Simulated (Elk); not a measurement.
## Several settings converged on CdSe (zinc blende with one atom displaced, hence R3m, 2 atoms in the cell)

```
CELL_PARAMETERS angstrom
      0.00000     3.04013     3.04013
      3.04013     0.00000     3.04013
      3.04013     3.04013     0.00000
ATOMIC_POSITIONS crystal
  Cd 0.00475 0.00475 0.00475
  Se 0.25000 0.25000 0.25000
```

Base method: Elk with LDA (PW92), all-electron FP-LAPW, Elk's shipped species files, APW+lo basis with extra local orbitals.

Base settings: xctype = 3; rgkmax = 8; stype = 3; swidth = 0.000367493 Ha; ngridk = 3 3 3; gmaxvr = 16 1/bohr; nxlo = 2; lorbcnd = true; rmtscf = 0.92; lmaxi = 3.

**The density cutoff**

The second cell is the first with its lattice scaled by 0.98. Elk raises gmaxvr to at least twice the orbitals' plane-wave cutoff, so the row at 6 1/bohr ran at a higher value than the one set, and isn't a true coarser step.

The mesh stays at the base's, so the ladder's end is converged at best in this setting alone.

Only quantities that move along the ladder and can be compared are tabulated; the gap is left out on so coarse a mesh.

| gmaxvr | free energy less the last step's (meV/atom) | energy of the compressed cell less the first (meV/atom) |
|---|---|---|
| 6 1/bohr | -1.21 | 9.27 |
| 7 1/bohr | -2.75 | 10.81 |
| 7.8 1/bohr | -0.70 | 9.17 |
| 8.5 1/bohr | 0.14 | 9.47 |
| 9.8 1/bohr | -0.07 | 9.52 |
| 11 1/bohr | -0.08 | 9.48 |
| 13.9 1/bohr | -0.04 | 9.48 |
| 16 1/bohr | 0.00 | 9.48 |

Coarsest gmaxvr that holds the energy of the compressed cell less the first within 1 meV/atom of the last step, with all finer ones: 7.8 1/bohr; the step before is off by 1.3 meV/atom.

Coarsest gmaxvr that holds the free energy within 2 meV/atom of the last step, with all finer ones: 7.8 1/bohr; the step before is off by 2.7 meV/atom.

**The setting lmaxapw**

The mesh stays at the base's, so the ladder's end is converged at best in this setting alone.

Only quantities that move along the ladder and can be compared are tabulated; the gap is left out on so coarse a mesh.

```csv
lmaxapw,free energy less the last step's (meV/atom)
6,-11.53
7,-4.54
9,-0.37
10,-0.06
12,0.00
14,0.00
```

Coarsest lmaxapw that holds the free energy within 0.5 meV/atom of the last step, with all finer ones: 9; the step before is off by 4.5 meV/atom.

**The setting lmaxo**

The mesh stays at the base's, so the ladder's end is converged at best in this setting alone.

Only quantities that move along the ladder and can be compared are tabulated; the gap is left out on so coarse a mesh.

```csv
lmaxo,free energy less the last step's (meV/atom)
3,8.12
4,1.26
5,0.62
7,-0.20
8,0.00
```

Coarsest lmaxo that holds the free energy within 2 meV/atom of the last step, with all finer ones: 4; the step before is off by 8.1 meV/atom.

On the base run: the starting cell has typed, rounded lattice constants, without a prior relaxation at this level. Its lattice was rescaled by up to half a per cent. One atom was moved a little off its site on purpose. Values depend on the basis (sphere radii, cutoffs, local orbitals), which need not be converged.

Left out of this page: 1 run of the series outside the window shown, repeating another row's setting, or not comparable.
